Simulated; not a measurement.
Worked calculations on one periodic cell of amorphous Si₂₄O₅₁B₂: Si24O51B2, 77 atoms, volume 1149.8 Å³, made by a melt-quench on the CHGNet potential and relaxed with DFT. O atoms were pushed apart under 1.9 Å during the dynamics, to hinder bonds among them. It is a model cell: composition and starting density were chosen by hand, and all elements were melted together. Cycles of charging were run to anneal it. Computed with PBE, scalar-relativistic without spin-orbit coupling (plane waves to 420 eV, PAW). Sampling: a 2×2×2 Γ-centred mesh; Fermi-Dirac width 0.02 eV; no spin polarisation. Its volume was held where the quench left it, its shape was free, and it stands at a mean pressure of 0.3 GPa with stress components up to 0.4 GPa; the relaxation ran on the zone centre alone. Its density went from a set 2.18 to 2.18 g/cm³. The cell is small and was quenched far faster than a real film, so it is one sample of the glass.

Count formal charges (Si +4, O -2, B +3). What does the count lead one to expect at the Fermi level, and what does the calculation give?

24 × (+4) + 51 × (-2) + 2 × (+3) = 0. The charges balance, so the anion-derived valence states can be full and a gap can open. On this mesh the highest filled and lowest empty level lie 5.00 eV apart, the PBE gap of this cell, with a localised state at one edge or both.

Four energies for an added electron at PBE on the zone centre alone (charged cells in a uniform background, spin-polarised): neutral at the neutral geometry -44586.493 eV; charged at the neutral geometry -44580.369 eV; charged and relaxed -44580.923 eV; neutral at the charged geometry -44584.637 eV.

Find the two relaxation energies and their sum, the reorganisation energy.

On charging: -44580.369 − (-44580.923) = 0.554 eV. On discharging: -44584.637 − (-44586.493) = 1.856 eV. The sum is 2.410 eV. The carrier's level spreads over 3 of the 77 atoms' worth, so it counts as localised, most on one Si atom with neighbours O 1.62 Å, O 1.64 Å, O 1.67 Å, O 1.70 Å (neutral geometry). The values are uncorrected: the image energy of a point charge in this cell, 2.84 × 14.40 / (2 × 10.5) = 2.0 eV before screening, is screened by electrons alone at the fixed geometry and by ions too after relaxing, and the carrier can be spread before it relaxes, so the charging term can be off by up to that value times 1/ε∞, which is a large part of an eV at silica's small ε∞. The discharging term compares two neutral cells and holds no image energy. PBE's self-interaction favours spread-out carriers, so a hybrid can localise more.
